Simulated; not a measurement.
A geometry from early in the relaxation of a constructed model of the (111)B surface of zinc-blende InAs, As-terminated, 2x2 O adatom at T4 (bottom of the slab: 3 H on 4 bottom sites).

Host crystal: zinc-blende InAs, a metal or without a clear band gap (PBE, scalar-relativistic without spin-orbit coupling).

```
CELL_PARAMETERS angstrom
      8.74788     0.00000     0.00000
     -4.37394     7.57589     0.00000
      0.00000     0.00000    31.00000
ATOMIC_POSITIONS crystal
  In 0.33333 0.16667 0.32090
  In 0.83333 0.16667 0.32090
  In 0.33333 0.66667 0.32090
  In 0.83333 0.66667 0.32090
  As 0.16667 0.33333 0.34971
  As 0.66667 0.33333 0.34971
  As 0.16667 0.83333 0.34971
  As 0.66667 0.83333 0.34971
  In 0.16667 0.33333 0.43611
  In 0.66667 0.33333 0.43611
  In 0.16667 0.83333 0.43611
  In 0.66667 0.83333 0.43611
  As 0.00000 0.00000 0.46491
  As 0.50000 0.00000 0.46491
  As 0.00000 0.50000 0.46491
  As 0.50000 0.50000 0.46491
  In 0.00000 0.00000 0.55131
  In 0.50000 0.00000 0.55131
  In 0.00000 0.50000 0.55131
  In 0.50000 0.50000 0.55131
  As 0.33333 0.16667 0.58011
  As 0.83333 0.16667 0.58011
  As 0.33333 0.66667 0.58011
  As 0.83333 0.66667 0.58011
  In 0.33333 0.16667 0.66651
  In 0.83333 0.16667 0.66651
  In 0.33333 0.66667 0.66651
  In 0.83333 0.66667 0.66651
  As 0.16667 0.33333 0.69532
  As 0.66667 0.33333 0.69532
  As 0.16667 0.83333 0.69532
  As 0.66667 0.83333 0.69532
  H  0.33333 0.16667 0.26316
  H  0.83333 0.16667 0.26316
  H  0.33333 0.66667 0.26316
  O  0.33333 0.16667 0.73684
```

Set-up: 36 atoms, 14.7 Å thick at the start with caps and adatoms; mesh 3x3x1; 0.025 eV smearing; dipole correction on; one frame; symmetry of the start imposed; spin-polarised, no spin-orbit, no U.

Problem. Which of the free atoms feel forces over three tenths of the largest in PBE, and what are they? Held atoms (counted from 1): 9, 10, 11, 12, 13, 14, 15, 16.

Solution. 

| atom | Fx (eV/Å) | Fy | Fz |
|---|---|---|---|
| O36 | 0.01 | -0.01 | -1.18 |
| In4 | 0.00 | 0.00 | 0.98 |
| In1 | -0.13 | 0.07 | -0.66 |
| In2 | 0.13 | 0.07 | -0.66 |
| In3 | 0.00 | -0.15 | -0.66 |
| In28 | -0.27 | 0.16 | 0.36 |
| In26 | 0.03 | -0.28 | 0.36 |
| In27 | 0.26 | 0.11 | 0.36 |
| H33 | 0.01 | -0.01 | 0.41 |
| H34 | -0.01 | -0.01 | 0.41 |
| H35 | 0.00 | 0.02 | 0.41 |
| As5 | 0.01 | 0.00 | 0.38 |
